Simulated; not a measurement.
Troubleshooting the program: a failed run on a (100) slab of Al2Pt (cut from a parent of space group no. 225; 12 atoms in the cell). The aim is a self-consistent single point with DFT, PBE, plane waves, PAW files.

Cell that was meant: a = 4.1708 Å, b = 5.8983 Å, c = 20.3221 Å, α = 90.00°, β = 90.00°, γ = 135.00°.

Part of the input:

Input:
```yaml
    - { symbol: Pt, position: [0.00270300, 0.00089800, 0.75439300] }
    - { symbol: Pt, position: [-0.00609300, 0.49511800, 0.60781300] }
kpoints:
  mp_grid: { grid: [6, 4, 1], shift: [1, 1, 0] }
hamiltonian:
  xc: pbe
  pseudopotentials: { paw: { folder: ./paw }, kind: paw }
```

The program printed (abridged):

```
Error: invalid value for `kpoints.mp_grid.shift`: each number counts steps of the mesh from Γ, half a step is 0.5 and a whole step moves no point: type 0.5 for a flag of 1, and leave whole steps out of any other number: each must be finite and in (-1, 1); got [1, 1, 0]
```

### Question
Read the log: what does the program object to, and what is the fix?

### Answer
The fault is a mesh shift typed as a flag of 1. The shift is counted in steps of the mesh here, so half a step is 0.5; the flag 1 belongs to another code's convention. To fix it, type 0.5 for half a step, or no shift. The program stopped before any SCF iteration.

The sound input it was made from differs as follows (other fixes are possible):
```diff
-  mp_grid: { grid: [6, 4, 1], shift: [1, 1, 0] }
+  mp_grid: { grid: [6, 4, 1] }
```

With that input, the run converged in 12 iterations: free energy E − TS (on the zero of these files) -54405.5191 eV; Fermi level (on the code's own zero) 4.97 eV; pressure averaged over the cell with its vacuum -0.35 GPa; largest force (vector length) 1.285 eV/Å (DFT, PBE, plane waves, PAW files).

On the sound input: the starting cell comes from a database of computed structures (which also holds hypothetical and non-ambient phases and stackings), without a prior relaxation at this level. The slab is cut from that crystal, and its faces are unrelaxed. Its atoms were displaced at random. Spin polarisation is off. The two faces of this cut differ, and no dipole correction was used. Forces in this geometry exceed 1 eV/Å. Without a gap this mesh is coarse (it stands for a supercell whose shortest in-plane vector is 19 Å).
